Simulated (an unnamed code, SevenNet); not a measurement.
## Bulk modulus B0 of cubic perovskite BaZrO3: levels of theory against measurement

Reference value: 189 GPa (measured, temperature not stated, no zero-point or thermal correction; as tabulated in Sepliarsky et al. (2023), arXiv:2212.03924).

Q: What do SevenNet-l3i5, LDA, PBE, r²SCAN, Hartree–Fock give, and how far is each from the reference?

A: 
```json
[
 {"level (code)": "SevenNet-l3i5 (SevenNet)", "value (GPa)": "149", "cell (Å³/atom)": "15.41", "difference (%)": "-21"},
 {"level (code)": "LDA (unnamed code)", "value (GPa)": "175", "cell (Å³/atom)": "14.27", "difference (%)": "-7.4"},
 {"level (code)": "PBE (unnamed code)", "value (GPa)": "150", "cell (Å³/atom)": "15.11", "difference (%)": "-21"},
 {"level (code)": "r²SCAN (unnamed code)", "value (GPa)": "163", "cell (Å³/atom)": "14.87", "difference (%)": "-13.8"},
 {"level (code)": "Hartree–Fock (unnamed code)", "value (GPa)": "171", "cell (Å³/atom)": "15.14", "difference (%)": "-9.5"}
]
```

Published measurements of this modulus scatter widely, and this one is on the high side, so the differences are not a clean measure of each level's miss. The reference's temperature isn't stated either, so close values are not ranked against it. Off by more than 20 % (a bound picked here): SevenNet-l3i5 (-21 %), PBE (-21 %).

The measured value isn't corrected to a static lattice, so vibrations enter the comparison. A static lattice is as a rule stiffer than a warm one, by over a tenth in soft solids.  SevenNet-l3i5, LDA, PBE, r²SCAN, Hartree–Fock: the relaxation could not lower the start's symmetry, so the cell can be a saddle point above a distorted one. Each level is taken at its own relaxed cell. Cutoffs and k meshes differ between the levels. The unnamed code's density-functional and Hartree–Fock values are scalar-relativistic unless marked +SOC, with PAW data made under PBE.

Machine-learned potentials (SevenNet-l3i5) are trained on DFT data, which may include these solids.

Differences are worked out from the printed values.

The unnamed code is an electronic-structure program.
